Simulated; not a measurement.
The starting structures come from a database of crystals and need not be the phases stable at ambient conditions.

## Evanescent states of ScF₃ (R-3c, not sure to be the ambient phase, 8 atoms a cell, 16.4 Å³ an atom) along the normal of (100)

Calculation: r2SCAN (plane waves, PAW).

The gap is the functional's own, uncorrected, and κ follows it; spin-orbit coupling is left out. Mid-gap values are interpolated between the computed energies.

Energies count from the valence-band top; κ is the least over a 6×4 mesh across the current.

```json
[
 {"E (eV)": "0.16", "κ (1/Å)": "0.337", "where": "Γ"},
 {"E (eV)": "0.48", "κ (1/Å)": "0.406", "where": "Γ"},
 {"E (eV)": "0.80", "κ (1/Å)": "0.443", "where": "Γ"},
 {"E (eV)": "1.12", "κ (1/Å)": "0.473", "where": "Γ"},
 {"E (eV)": "1.44", "κ (1/Å)": "0.496", "where": "Γ"},
 {"E (eV)": "1.76", "κ (1/Å)": "___", "where": "Γ"},
 {"E (eV)": "2.08", "κ (1/Å)": "___", "where": "Γ"},
 {"E (eV)": "2.40", "κ (1/Å)": "___", "where": "Γ"},
 {"E (eV)": "2.72", "κ (1/Å)": "___", "where": "Γ"},
 {"E (eV)": "3.04", "κ (1/Å)": "___", "where": "Γ"},
 {"E (eV)": "3.36", "κ (1/Å)": "___", "where": "Γ"},
 {"E (eV)": "3.68", "κ (1/Å)": "___", "where": "Γ"},
 {"E (eV)": "4.00", "κ (1/Å)": "___", "where": "Γ"},
 {"E (eV)": "4.32", "κ (1/Å)": "___", "where": "Γ"},
 {"E (eV)": "4.64", "κ (1/Å)": "___", "where": "Γ"},
 {"E (eV)": "4.96", "κ (1/Å)": "___", "where": "Γ"},
 {"E (eV)": "5.28", "κ (1/Å)": "___", "where": "Γ"},
 {"E (eV)": "5.60", "κ (1/Å)": "0.510", "where": "Γ"},
 {"E (eV)": "5.92", "κ (1/Å)": "0.486", "where": "Γ"},
 {"E (eV)": "6.24", "κ (1/Å)": "0.442", "where": "Γ"},
 {"E (eV)": "6.56", "κ (1/Å)": "0.354", "where": "Γ"},
 {"E (eV)": "6.88", "κ (1/Å)": "0.171", "where": "Γ"}
]
```

**Question.** Some entries are withheld; supply them.

**Answer.** 
- 1.76, κ (1/Å): 0.515
- 2.08, κ (1/Å): 0.529
- 2.40, κ (1/Å): 0.541
- 2.72, κ (1/Å): 0.549
- 3.04, κ (1/Å): 0.554
- 3.36, κ (1/Å): 0.558
- 3.68, κ (1/Å): 0.558
- 4.00, κ (1/Å): 0.557
- 4.32, κ (1/Å): 0.553
- 4.64, κ (1/Å): 0.547
- 4.96, κ (1/Å): 0.538
- 5.28, κ (1/Å): 0.526
